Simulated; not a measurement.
Starting structure for O on the (100) surface of silicon (p(2x2) alternately buckled dimers; a constructed slab, bottom: dihydride, held), one in a cell of 60 Å², started at the site 'bridge Si-Si (span 2.2 Å)'.

```
CELL_PARAMETERS angstrom
      7.73575     0.00000     0.00000
      0.00000     7.73575     0.00000
      0.00000     0.00000    30.00000
ATOMIC_POSITIONS crystal
  Si 0.25000 0.00000 0.35325
  Si 0.75000 0.00000 0.35325
  Si 0.25000 0.50000 0.35325
  Si 0.75000 0.50000 0.35325
  Si 0.25000 0.25000 0.39883
  Si 0.75000 0.25000 0.39883
  Si 0.25000 0.75000 0.39883
  Si 0.75000 0.75000 0.39883
  Si 0.99745 0.25008 0.44428
  Si 0.50255 0.24992 0.44428
  Si 0.99745 0.74992 0.44428
  Si 0.50255 0.75008 0.44428
  Si 0.99072 0.00000 0.48972
  Si 0.50249 0.00000 0.48983
  Si 0.99751 0.50000 0.48983
  Si 0.50928 0.50000 0.48972
  Si 0.24575 0.00000 0.53172
  Si 0.74572 0.00000 0.53876
  Si 0.25425 0.50000 0.53172
  Si 0.75428 0.50000 0.53876
  Si 0.25000 0.25000 0.57617
  Si 0.75000 0.25000 0.58573
  Si 0.25000 0.75000 0.57617
  Si 0.75000 0.75000 0.58573
  Si 0.01388 0.23498 0.62742
  Si 0.48612 0.26502 0.62742
  Si 0.01388 0.76502 0.62742
  Si 0.48612 0.73498 0.62742
  Si 0.08215 0.00000 0.67655
  Si 0.36983 0.00000 0.65093
  Si 0.13017 0.50000 0.65093
  Si 0.41785 0.50000 0.67655
  H  0.39698 0.00000 0.32167
  H  0.10302 0.00000 0.32167
  H  0.89698 0.00000 0.32167
  H  0.60302 0.00000 0.32167
  H  0.39698 0.50000 0.32167
  H  0.10302 0.50000 0.32167
  H  0.89698 0.50000 0.32167
  H  0.60302 0.50000 0.32167
  O  0.22599 0.00000 0.72455
```

These are PBE (plane waves to 420 eV, PAW) values and carry that method's errors.

Set-up: 41 atoms, 10.6 Å thick at the start with caps and adatoms under the adsorbate (thin: gaps and levels are the slab's own); mesh 3x3x1; 0.01 eV smearing; dipole correction on; 20 atoms held, the rest relaxed; start symmetry kept, larger cells not searched; spin-polarised, no spin-orbit, no U, no dispersion correction. Held atoms (counted from 1): 1, 2, 3, 4, 5, 6, 7, 8, 9, 10, 11, 12, 33, 34, 35, 36, 37, 38, 39, 40.

### Question
Which atoms move most when this structure relaxes, how far, and what energy is gained?

### Answer
the energy falls by 1.76 eV. The run ends with a moment of 0.0 μB a cell. At the end it is bonded to 2 Si. In PBE it is, or lies within 0.03 eV of, the lowest of the starts that converged. Moves over a fifth of the largest (Å, atoms counted from 1):

```tsv
atom	Δx	Δy	Δz
O41	0.25	0.00	-0.73
Si29	0.30	0.00	-0.63
Si30	0.35	0.00	0.21
Si32	0.14	0.00	0.12
Si31	0.16	0.00	0.09
Si25	-0.03	0.16	-0.02
Si27	-0.03	-0.16	-0.02
```

Path of the relaxation:

```json
[
 {"step": "1", "E − E_final (eV)": "1.764", "largest force component (eV/Å)": "3.744"},
 {"step": "2", "E − E_final (eV)": "1.057", "largest force component (eV/Å)": "2.694"},
 {"step": "4", "E − E_final (eV)": "0.167", "largest force component (eV/Å)": "0.853"},
 {"step": "5", "E − E_final (eV)": "0.098", "largest force component (eV/Å)": "0.879"},
 {"step": "6", "E − E_final (eV)": "0.021", "largest force component (eV/Å)": "0.296"},
 {"step": "7", "E − E_final (eV)": "0.005", "largest force component (eV/Å)": "0.222"},
 {"step": "9", "E − E_final (eV)": "0.000", "largest force component (eV/Å)": "0.045"},
 {"step": "10", "E − E_final (eV)": "0.000", "largest force component (eV/Å)": "0.004"}
]
```
